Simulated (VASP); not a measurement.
## GaN: energy against volume

GaN (zinc blende, F-43m, 11.355 Å³/atom and stress up to 0.06 GPa in the relaxed cell, cube axes along x, y and z) under an equal strain ε along all three axes. PBEsol in VASP (plane waves, PAW), 600 eV, 12×12×12 Γ-centred mesh, Gaussian smearing 0.05 eV; ions are relaxed, or left where forces stay under 0.02 eV/Å, within the symmetry of each cell.

Here V stands for volume and E for E less E0.

```
volume (Å³/atom)  E less E0 (meV/atom)  pressure (GPa)
----------------  --------------------  --------------
10.364                               ?               ?
10.687                           26.70           12.99
10.852                           14.95            9.39
11.018                            6.69            6.02
11.186                            1.75            2.90
11.355                            0.00           -0.06
11.526                            1.23           -2.78
11.699                            5.35           -5.32
11.874                           12.15           -7.67
12.050                           21.53           -9.85
```

Fit E of the 9 rows that show it with the third-order Birch-Murnaghan form, a cubic in V^(-2/3). With u = V^(-2/3) - 0.198, the rows have u = 0.008109, 0.006014, 0.003960, 0.001933, -0.000056, -0.002019, -0.003956, -0.005867, -0.007742. Least squares gives E = 0.011 + 165.25·u + 382967·u² + 332320·u³. Residuals (row less fit): -0.011, 0.022, -0.002, -0.014, -0.003, -0.006, 0.020, -0.007, -0.002; standard error 0.016 (degrees of freedom: 5). Its minimum lies at u = -0.000216, so V0 = (0.197784)^(-3/2) = 11.37. There d²E/du² = 765500 and d³E/du³ = 1994000, so B0 = (4/9) × 11.37^(-7/3) × 765500 × 0.160218 = 188 GPa (the last factor turns the table's units into GPa).

Question: Predict the withheld E at V = 10.364 from the fit, and compare with the calculation.

Answer: u = 0.012369, so E = 0.011 + 165.25 × 0.012369 + 382967 × 0.012369² + 332320 × 0.012369³ = 61.275 meV/atom. The calculation gives 61.43 meV/atom, 0.155 meV/atom above the prediction (0.3 % of the range of E with this row included). The row lies outside the fitted rows, so this is an extrapolation. From the scatter of the fitted rows alone, a prediction at this place has a standard error of 0.076 meV/atom, so the miss is 2.0 times that. The volumes enter as rounded in the table, which adds to both the scatter and the miss.

Other structures, which can take over under pressure, weren't tried. The same form fitted to the pressure column gives B0' = 4.4. GaN is here a metastable form; wurtzite is the usual one. Rows are the converged runs of the series near zero and its far end; series whose fitted rows scatter by over a few per cent of the range, as at a crossing or softening among them, aren't shown in this form.
